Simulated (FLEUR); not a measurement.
```
CELL_PARAMETERS angstrom
      3.25975     0.00000     0.00000
      0.00000     3.25975     0.00000
      0.00000     0.00000     3.25975
ATOMIC_POSITIONS crystal
  In 0.50000 0.50000 0.51534
  Pd 0.00000 0.00000 0.00000
```

Method of the run: PBE, all-electron FLAPW (FLEUR), scalar-relativistic valence in FLEUR.

The set-up and first iterations of a FLEUR log for PdIn (P4mm, 2 atoms in the cell):

```
      Welcome to FLEUR        (www.flapw.de)
      MaX-Release 8.1          (www.max-centre.eu)

 ========== k-point set info ==========
 Selected k-point list: default-1
 k-point list type: mesh
 4 x 4 x 4
 Number of k points: 18

 ------------Calculation Setup---------------------------
           1           2           3           6           9          18
 Number of basis functions:          294
 Iteration:     1   Distance:       7.16290545 me/bohr^3
 Iteration:     2   Distance:       6.24830107 me/bohr^3
 Iteration:     3   Distance:       3.00507767 me/bohr^3
 Iteration:     4   Distance:       2.55572684 me/bohr^3
 Iteration:     5   Distance:       1.60839690 me/bohr^3
```

**Question.** Will this run converge, and how will it end?

**Answer.** The run ended unconverged after 60 iterations. It gives no final result for the task that was set. The log goes on:

```
   [... 51 lines left out ...]
 Iteration:    57   Distance:       0.26349140 me/bohr^3
 Iteration:    58   Distance:       0.19690858 me/bohr^3
 Iteration:    59   Distance:       0.25387508 me/bohr^3
 Iteration:    60   Distance:       0.26418826 me/bohr^3
 Run finished successfully
 Stop message:
   all done

[file out, last iteration]
             iter=     60
[...]
          total density-effective poten   -1.7997670945E+04
          total charge density-energy d   -3.0434383578E+02
 Updated energy parameters for spin:           1
[...]
 fermi energy and band-weighting factors:

[...]
FERMIE:
          first approx. to ef    (T=0)  :   0.417632 htr   (energy of the highest occ. eigenvalue)
          number of occ. states  (T=0)  :        262
          first approx. to seigv (T=0)  :  -6.450102 htr
          sum of weights of occ. states :  14.500000
          sum of semicore charge        :   0.000000 e
Tetrahedron method:
   fermi energy =   0.41103 dtot   29.00000 nelec   29.00000
          sum of valence eigenvalues=       -6.4329630241     sum of weights= 14.500000
          moment=    0.000000
 Direct bandgap for spin            1 :    7.9308584674231464E-002  Htr
   [... lines left out ...]
 ---->    free energy=                    -10930.3718965193 htr
   [... lines left out ...]
                       FX_TOT= 0.000000 FY_TOT= 0.000000 FZ_TOT=-0.003821
 TOTAL FORCE FOR ATOM TYPE=  2  X=  0.000   Y=  0.000   Z=  0.000
                       FX_TOT= 0.000000 FY_TOT= 0.000000 FZ_TOT= 0.003805
No new postions, force convergence required= 0.00001; max force distance= 0.00003
---->    distance of charge densities for spin  1                 it=   60:     0.264188 me/bohr**3
GENERALIZED ANDERSON MIXING: alpha=   0.05000 History-length=3
     ******* it= 60  is completed********
```

The starting cell has typed, rounded lattice constants, without a prior relaxation at this level. Its lattice was rescaled by up to half a per cent. One atom was moved a little off its site on purpose. Values depend on the basis (sphere radii, cutoffs, local orbitals), which need not be converged.

The run was DFT, PBE, all-electron FLAPW (FLEUR), scalar-relativistic valence. Main settings of its input:

```
key                         value
--------------------  -----------
Kmax                   4.1 1/bohr
GmaxXC                12.3 1/bohr
xcFunctional                  pbe
jspins                          1
l_soc                           F
mode                        tetra
fermiSmearingEnergy    0.0001 Htr
mesh (inpgen div1-3)        4 4 4
inpgen gamma flag            true
Gmax                  12.3 1/bohr
numbands                        0
maxIterBroyd                   15
```
